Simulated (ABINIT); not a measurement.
ABINIT run on Mg (P6_3/mmc, 2 atoms in the cell): self-consistent single point.

Computed with LDA (PW92), norm-conserving pseudopotentials (PseudoDojo nc-sr-04 LDA standard) (plane waves; ABINIT).

The change in words: the bulk crystal; ngkpt: 6 6 1 → 12 12 7. The reference is a two-layer (001) slab of Mg with vacuum along c. Reference geometry:
```yaml
crystal:
  lattice:
    - [3.20037, 0.00000, 0.00000]
    - [-1.60018, 2.77160, 0.00000]
    - [0.00000, 0.00000, 16.59721]
  atoms:
    - { symbol: Mg, position: [0.66667, 0.33333, 0.57824] }
    - { symbol: Mg, position: [0.33333, 0.66667, 0.42176] }
```

Reference input (self-consistent single point, DFT, LDA (PW92), plane waves, norm-conserving pseudopotentials (PseudoDojo nc-sr-04 LDA standard)): pseudos = [Mg.upf]; ecut = 42 Ha; occopt = 3; tsmear = 0.00367493 Ha; ngkpt = 6 6 1; nshiftk = 1; shiftk = 0 0 0; potentials = PseudoDojo nc-sr-04 LDA standard; nband = 15; kptopt = 1; nstep = 80; toldfe = 1e-09 Ha. This run's input differs from it in these lines:

```diff
@@ -3,6 +3,6 @@
 pseudos "Mg.upf"
-acell 6.0478231013 6.0478231013 31.3641832226
+acell 6.0478231013 6.0478231013 9.8159366900
 rprim
-         1.0000000000   -0.0000000117    0.0000000000
-        -0.4999999899    0.8660254096    0.0000000000
+         0.5000000000   -0.8660254038    0.0000000000
+         0.5000000000    0.8660254038    0.0000000000
          0.0000000000    0.0000000000    1.0000000000
@@ -13,4 +13,4 @@
 xcart
-         3.0239115710    1.7458561125   18.1360880350
-         0.0000000407    3.4917122956   13.2280951876
+         3.0239115507    1.7458561478    2.4539841725
+         3.0239115507   -1.7458561478    7.3619525175
 ecut 42 Ha
@@ -20,3 +20,3 @@
 kptopt 1
-ngkpt 6 6 1
+ngkpt 12 12 7
 nshiftk 1
```

Log, with long lists cut:

```
--- !BeginCycle
solver: {iscf: 7, nstep: 80, nline: 4, wfoptalg: 0, }
tolerances: {toldfe: 1.00E-09, }
...

     iter   Etot(hartree)      deltaE(h)  residm     vres2
 ETOT  1  -118.49135505322    -1.185E+02 2.554E-01 1.647E+00
 ETOT  2  -118.55882343654    -6.747E-02 3.523E-03 1.257E+00
 ETOT  3  -118.55914543006    -3.220E-04 1.023E-03 4.292E-02
 ETOT  4  -118.55914873140    -3.301E-06 3.213E-04 1.213E-03
 ETOT  5  -118.55914919201    -4.606E-07 3.647E-04 4.819E-05
 ETOT  6  -118.55914920724    -1.522E-08 5.555E-05 3.205E-07
 ETOT  7  -118.55914920734    -9.994E-11 7.855E-05 6.746E-10
 ETOT  8  -118.55914920734    -1.592E-12 4.275E-05 4.812E-11
 At SCF step    8, etot is converged :
  for the second time, diff in etot=  1.592E-12 < toldfe=  1.000E-09

 Cartesian components of stress tensor (hartree/bohr^3)
  sigma(1 1)=  6.55394655E-05  sigma(3 2)=  0.00000000E+00
  sigma(2 2)=  6.55394654E-05  sigma(3 1)=  0.00000000E+00
  sigma(3 3)=  9.00496682E-05  sigma(2 1)=  0.00000000E+00

 ----iterations are completed or convergence reached----

 reduced coordinates (array xred) for    2 atoms
       0.333333333342      0.666666666675      0.250000000000
       0.666666666675      0.333333333342      0.750000000000
 cartesian forces (eV/Angstrom) at end:
    1     -0.00000000000000    -0.00000000000000    -0.00000000000000
    2      0.00000000000000     0.00000000000000    -0.00000000000000
 frms,max,avg= 5.9236150E-27 8.5854057E-27   0.000E+00  0.000E+00  0.000E+00 e/A
   [... lines left out ...]
 Fermi (or HOMO) energy (hartree) =   0.13757   Average Vxc (hartree)=  -0.32842
 Fermi (or HOMO) energy (eV) =   3.74334   Average Vxc (eV)=  -8.93683
   [... lines left out ...]
total_energy        : -1.18559149207339E+02
total_energy_eV     : -3.22615851919591E+03
band_energy         : -2.75835307693829E+01
...

-Cartesian components of stress tensor (GPa)         [Pressure= -2.1686E+00 GPa]
- sigma(1 1)=  1.92823732E+00  sigma(3 2)=  0.00000000E+00
- sigma(2 2)=  1.92823732E+00  sigma(3 1)=  0.00000000E+00
- sigma(3 3)=  2.64935226E+00  sigma(2 1)=  0.00000000E+00

 Calculation completed.
```

The run converged in 8 iterations. Against the reference slab, which was run on a coarser in-plane k-mesh, the free energy falls by 412 meV/atom and the largest force goes from 0.178 to 0.000 eV/Å.

The starting cell has typed, rounded lattice constants, without a prior relaxation at this level. Its lattice was rescaled by up to half a per cent.

Cost on one core of a shared machine: roughly 60 s.
